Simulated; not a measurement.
Results of dielectric-dependent PBEsol hybrid (plane waves, PAW) for cubic perovskite SrHfO3 (cubic high-temperature phase).

Settings: plane-wave cutoff 460 eV, 6×6×6 k mesh, Fermi–Dirac smearing 0.01 eV, scalar-relativistic PAW data made under PBE.

Cell (measured lattice):

```cif
data_HfO3Sr
_chemical_formula_sum 'O3 Sr1 Hf1'
_space_group_name_H-M_alt 'Pm-3m'
_space_group_IT_number 221
_space_group_name_Hall '-P 4 2 3'
_cell_length_a 4.11380
_cell_length_b 4.11380
_cell_length_c 4.11380
_cell_angle_alpha 90.000
_cell_angle_beta 90.000
_cell_angle_gamma 90.000
loop_
_atom_site_label
_atom_site_type_symbol
_atom_site_symmetry_multiplicity
_atom_site_Wyckoff_symbol
_atom_site_fract_x
_atom_site_fract_y
_atom_site_fract_z
_atom_site_occupancy
O1 O 3 d 0.00000 0.00000 0.50000 1
Sr1 Sr 1 b 0.50000 0.50000 0.50000 1
Hf1 Hf 1 a 0.00000 0.00000 0.00000 1
```

Problem. Give the computed band gap and smallest direct gap on the k points sampled.

Solution. 
- band gap: 5.77 eV (on the SCF k mesh)
- smallest direct gap on the k points sampled: 6.04 eV

Note: held by symmetry at 0 K, a high-temperature phase can be a saddle point; cell and atoms aren't relaxed at this level (pressure -3.1 GPa).

Spin–orbit coupling is not included.

The computed numbers hold no vibrational or temperature effects.

Cost on a shared machine: very roughly 4 core-minutes.

The program is a code for electronic structure.
